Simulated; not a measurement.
Consider this model of liquid or glassy (it is in mid-quench) Si24O48H2. The frame is taken from the quench, at a set temperature of 2320 K (mean kinetic temperature of the ramp that ends there 2816 K), run with the CHGNet potential and a short-range wall. O atoms were pushed apart under 1.9 Å during the dynamics, to hinder bonds among them. The volume is set by the preparation, not predicted. It is a model cell: composition and starting density were chosen by hand, and all elements were melted together. Formal charges leave 2 electrons over. The stretch lasted under a few ps.

```yaml
crystal:
  lattice:
    - [10.60574, 0.00000, 0.00000]
    - [0.00000, 10.60574, 0.00000]
    - [0.00000, 0.00000, 10.60574]
  atoms:
    - { symbol: Si, position: [0.53240, 0.95489, 0.67796] }
    - { symbol: Si, position: [0.70508, 0.59945, 0.46150] }
    - { symbol: Si, position: [0.30412, 0.17515, 0.07845] }
    - { symbol: Si, position: [0.49854, 0.11011, 0.91834] }
    - { symbol: Si, position: [0.09073, 0.44073, 0.27219] }
    - { symbol: Si, position: [0.43365, 0.57084, 0.61028] }
    - { symbol: Si, position: [0.97868, 0.29759, 0.03942] }
    - { symbol: Si, position: [0.54663, 0.65524, 0.97941] }
    - { symbol: Si, position: [0.81027, 0.79561, 0.96720] }
    - { symbol: Si, position: [0.59753, 0.47616, 0.19805] }
    - { symbol: Si, position: [0.36862, 0.41019, 0.37744] }
    - { symbol: Si, position: [0.09478, 0.04989, 0.14789] }
    - { symbol: Si, position: [0.24267, 0.54227, 0.80660] }
    - { symbol: Si, position: [0.88944, 0.33917, 0.45388] }
    - { symbol: Si, position: [0.00707, 0.88554, 0.69688] }
    - { symbol: Si, position: [0.77415, 0.86860, 0.52695] }
    - { symbol: Si, position: [0.40161, 0.13778, 0.50554] }
    - { symbol: Si, position: [0.99370, 0.86628, 0.98163] }
    - { symbol: Si, position: [0.98680, 0.64315, 0.75794] }
    - { symbol: Si, position: [0.02032, 0.39662, 0.73265] }
    - { symbol: Si, position: [0.85064, 0.07799, 0.30943] }
    - { symbol: Si, position: [0.25759, 0.00472, 0.60080] }
    - { symbol: Si, position: [0.47849, 0.39442, 0.83044] }
    - { symbol: Si, position: [0.72431, 0.19868, 0.08678] }
    - { symbol: O, position: [0.54958, 0.25149, 0.83533] }
    - { symbol: O, position: [0.94294, 0.74184, 0.04206] }
    - { symbol: O, position: [0.03785, 0.84449, 0.82645] }
    - { symbol: O, position: [0.80487, 0.95917, 0.39268] }
    - { symbol: O, position: [0.58225, 0.62920, 0.59599] }
    - { symbol: O, position: [0.85636, 0.19968, 0.42012] }
    - { symbol: O, position: [0.73422, 0.12080, 0.22448] }
    - { symbol: O, position: [0.39764, 0.25254, 0.39883] }
    - { symbol: O, position: [0.66487, 0.74235, 0.01225] }
    - { symbol: O, position: [0.10724, 0.16860, 0.03588] }
    - { symbol: O, position: [0.73772, 0.73822, 0.46060] }
    - { symbol: O, position: [0.86446, 0.92343, 0.64033] }
    - { symbol: O, position: [0.46488, 0.43022, 0.68188] }
    - { symbol: O, position: [0.52571, 0.10940, 0.61035] }
    - { symbol: O, position: [0.64228, 0.33154, 0.15599] }
    - { symbol: O, position: [0.90480, 0.49568, 0.72682] }
    - { symbol: O, position: [0.00274, 0.74134, 0.63349] }
    - { symbol: O, position: [0.85634, 0.93976, 0.93375] }
    - { symbol: O, position: [0.43862, 0.72676, 0.91077] }
    - { symbol: O, position: [0.30263, 0.00899, 0.45057] }
    - { symbol: O, position: [0.07669, 0.92766, 0.07278] }
    - { symbol: O, position: [0.30957, 0.16613, 0.62876] }
    - { symbol: O, position: [0.79009, 0.47054, 0.50402] }
    - { symbol: O, position: [0.00023, 0.05940, 0.26146] }
    - { symbol: O, position: [0.36515, 0.07942, 0.95621] }
    - { symbol: O, position: [0.10774, 0.95204, 0.61302] }
    - { symbol: O, position: [0.99279, 0.38035, 0.37215] }
    - { symbol: O, position: [0.25950, 0.06691, 0.17982] }
    - { symbol: O, position: [0.62698, 0.90010, 0.58151] }
    - { symbol: O, position: [0.14582, 0.46734, 0.69129] }
    - { symbol: O, position: [0.03268, 0.36895, 0.89977] }
    - { symbol: O, position: [0.32580, 0.41393, 0.85955] }
    - { symbol: O, position: [0.47585, 0.46406, 0.28361] }
    - { symbol: O, position: [0.36184, 0.51447, 0.48590] }
    - { symbol: O, position: [0.35091, 0.93439, 0.69227] }
    - { symbol: O, position: [0.03762, 0.36744, 0.15483] }
    - { symbol: O, position: [0.59440, 0.12001, 0.02186] }
    - { symbol: O, position: [0.83475, 0.70576, 0.82008] }
    - { symbol: O, position: [0.84900, 0.20674, 0.00660] }
    - { symbol: O, position: [0.51636, 0.59451, 0.12185] }
    - { symbol: O, position: [0.32725, 0.63026, 0.69891] }
    - { symbol: O, position: [0.22931, 0.39594, 0.29228] }
    - { symbol: O, position: [0.99865, 0.29750, 0.61333] }
    - { symbol: O, position: [0.69121, 0.56064, 0.32188] }
    - { symbol: O, position: [0.57030, 0.00436, 0.82486] }
    - { symbol: O, position: [0.11982, 0.62572, 0.85450] }
    - { symbol: O, position: [0.54561, 0.50790, 0.93426] }
    - { symbol: O, position: [0.05434, 0.58032, 0.22037] }
    - { symbol: H, position: [0.99391, 0.60306, 0.14099] }
    - { symbol: H, position: [0.36668, 0.70059, 0.97404] }
```

Computed with PBE, scalar-relativistic without spin-orbit coupling (plane waves to 420 eV, PAW). Sampling: the zone centre alone; Fermi-Dirac width 0.1 eV; no spin polarisation.

Problem. What static pressure (without the ions' kinetic part) does the frame have on this sampling and cutoff?

Solution. -0.93 GPa

Problem. List the forces that the calculation returns.

Solution. 
| atom | Fx | Fy | Fz |
|---|---|---|---|
| Si1 | -3.98 | 6.44 | 1.67 |
| Si2 | -1.74 | -5.54 | 3.91 |
| Si3 | 0.37 | 0.92 | -0.57 |
| Si4 | 3.38 | 1.86 | -7.49 |
| Si5 | -1.49 | 1.89 | 0.16 |
| Si6 | 3.13 | -3.19 | 0.53 |
| Si7 | 4.84 | -1.57 | -5.94 |
| Si8 | 1.63 | -4.43 | 2.75 |
| Si9 | -5.98 | -6.22 | -4.59 |
| Si10 | -0.94 | 2.56 | 1.79 |
| Si11 | -0.27 | -2.19 | -1.91 |
| Si12 | 6.22 | 4.83 | 0.33 |
| Si13 | -0.74 | -2.54 | -4.87 |
| Si14 | -3.43 | 1.15 | 9.09 |
| Si15 | -3.31 | -0.67 | -8.17 |
| Si16 | -1.05 | 3.30 | -0.62 |
| Si17 | 0.03 | 1.11 | 1.36 |
| Si18 | 0.64 | 0.65 | -7.41 |
| Si19 | -3.81 | -0.94 | -0.29 |
| Si20 | -1.39 | -2.82 | -0.71 |
| Si21 | 0.43 | 0.91 | 4.76 |
| Si22 | -1.61 | 2.21 | -0.31 |
| Si23 | 1.43 | 0.21 | -0.22 |
| Si24 | -7.60 | -0.48 | 2.48 |
| O25 | -2.74 | 1.04 | 1.55 |
| O26 | -2.52 | -1.30 | 0.95 |
| O27 | 2.35 | 0.51 | 9.05 |
| O28 | 0.04 | -1.23 | 1.18 |
| O29 | -0.98 | -1.02 | -2.48 |
| O30 | -1.17 | -2.31 | -1.70 |
| O31 | 0.81 | 0.23 | -2.61 |
| O32 | 0.44 | 0.88 | 0.92 |
| O33 | 4.09 | 2.43 | -0.71 |
| O34 | -2.87 | 0.04 | 1.21 |
| O35 | 3.22 | 3.50 | 0.20 |
| O36 | -0.16 | 0.15 | -0.08 |
| O37 | 1.24 | 0.88 | -0.47 |
| O38 | -0.60 | -1.65 | -2.73 |
| O39 | 2.00 | 0.53 | -1.35 |
| O40 | 1.61 | 3.65 | 1.06 |
| O41 | 0.52 | -2.73 | 0.94 |
| O42 | 0.22 | -0.91 | 2.51 |
| O43 | -4.39 | 1.09 | 1.23 |
| O44 | 1.69 | 1.14 | 0.95 |
| O45 | 3.74 | 0.05 | 2.28 |
| O46 | -2.89 | -1.96 | -0.79 |
| O47 | 1.25 | -1.79 | -0.39 |
| O48 | -2.31 | 0.44 | 0.70 |
| O49 | -4.54 | -0.41 | 1.38 |
| O50 | 3.14 | 2.68 | -0.58 |
| O51 | 4.92 | 3.13 | -3.17 |
| O52 | -3.47 | -1.35 | 0.48 |
| O53 | 1.95 | -1.84 | -0.68 |
| O54 | 2.74 | 1.10 | 1.43 |
| O55 | -1.63 | -1.40 | 0.99 |
| O56 | -1.98 | 2.27 | 1.51 |
| O57 | -1.78 | -2.14 | 1.88 |
| O58 | -0.49 | 0.38 | -0.27 |
| O59 | 4.12 | -2.36 | 0.91 |
| O60 | -2.24 | -2.28 | -2.95 |
| O61 | 6.72 | 1.57 | 6.30 |
| O62 | 1.44 | 0.87 | 2.53 |
| O63 | 2.05 | 1.88 | 0.44 |
| O64 | 1.84 | 0.68 | 0.82 |
| O65 | -1.02 | 0.56 | 1.98 |
| O66 | 2.80 | 0.71 | 1.82 |
| O67 | -2.09 | 0.52 | -0.61 |
| O68 | -2.04 | -1.88 | -6.04 |
| O69 | -0.74 | -1.95 | -1.62 |
| O70 | -0.17 | 0.52 | 0.77 |
| O71 | 0.65 | -2.61 | -4.17 |
| O72 | -1.18 | 1.90 | -1.41 |
| H73 | 2.34 | -0.94 | 3.02 |
| H74 | 1.30 | 1.28 | -1.88 |
(forces in eV/Å)
